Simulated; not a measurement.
Some atoms of an NVE trajectory of MoSe2 (2H layers), cell Mo32Se64, with the crystal as the starting point [in the run: it stayed crystalline; mean temperature 294 K (target 300 K); density 6.94 g/cm³]; time step 3.0 fs, velocity Verlet. The numbers are results of PBE + D3(BJ), large-core Se (plane waves, PAW), not measurements. On the run's last frame a denser k-mesh moved the forces by 0.016 eV/Å rms, the static pressure by -0.42 GPa and the free energy by -19 meV/atom, which is about how far such values are converged.

```csv
atom,mass (u),x y z (Å),v (Å/fs),F (eV/Å)
Se25,78.971,4.91507 1.10393 4.75651,0.001079 0.001329 -0.003587,0.2098 -0.4283 0.2594
Se30,78.971,4.91422 4.69524 11.30271,-0.000058 -0.000829 -0.000806,0.1689 -0.2211 -0.2129
Mo34,95.950,3.26789 2.00324 3.08743,0.001837 0.000290 0.000613,0.8193 0.1212 -0.0425
Mo60,95.950,8.27379 4.77234 3.14583,0.000640 -0.000379 0.000612,-0.2481 0.2330 -0.4352
```

Q: Give their positions one step later.

A: x' = x + vΔt + FΔt²/(2m), with 1 eV/(Å·u) = 0.0096485 Å/fs².
```json
[
 {"atom": "Se25", "x' y' z' (Å)": "4.91843 1.10768 4.74589"},
 {"atom": "Se30", "x' y' z' (Å)": "4.91414 4.69263 11.30017"},
 {"atom": "Mo34", "x' y' z' (Å)": "3.27378 2.00417 3.08925"},
 {"atom": "Mo60", "x' y' z' (Å)": "8.27560 4.77131 3.14747"}
]
```
